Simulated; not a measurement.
Band offsets of Ge less Si at a (001) junction, both in the diamond structure, strained in plane to the lattice of Si strained by +1 %, plain interfaces, from a 6/6 superlattice relaxed at PBE. Every level ran on that geometry; hybrids on coarser meshes.

Values marked by level come from PBE (plane waves to 420 eV, PAW); r2SCAN (plane waves to 500 eV, PAW); HSE06 (plane waves to 420 eV, PAW); HSE06 with spin-orbit coupling (plane waves to 420 eV, PAW). Geometries and values that name no level are of the first. Values not marked SOC have no spin–orbit coupling; PBE gaps are too small against experiment. Its k-point mesh 8×8×1, Fermi–Dirac width 0.01 eV. HSE06 ran on meshes of its own (5×5×4, 4×4×1, 4×4×3); its edges and gaps are taken over the mesh and over extra points off it, mostly where PBE has its edges.

| level | valence offset (eV) | conduction offset (eV) | alignment |
|---|---|---|---|
| r2SCAN | +0.73 | +0.28 | type III |
| HSE06 | (withheld) | (withheld) | – |
| HSE06+SOC | (withheld) | (withheld) | (withheld) |

Problem. Complete the blanks.

Solution. 
- HSE06, valence offset (eV): +0.81
- HSE06, conduction offset (eV): +0.32
- HSE06+SOC, valence offset (eV): +0.90
- HSE06+SOC, conduction offset (eV): +0.32
- HSE06+SOC, alignment: type II

Problem. Why is there no PBE row?

Solution. PBE all but closes the superlattice's gap: about 0.04 eV is left on the mesh, between a valence edge mostly on Ge and a conduction edge mostly on Si. With so small a gap, its line-up is left out.
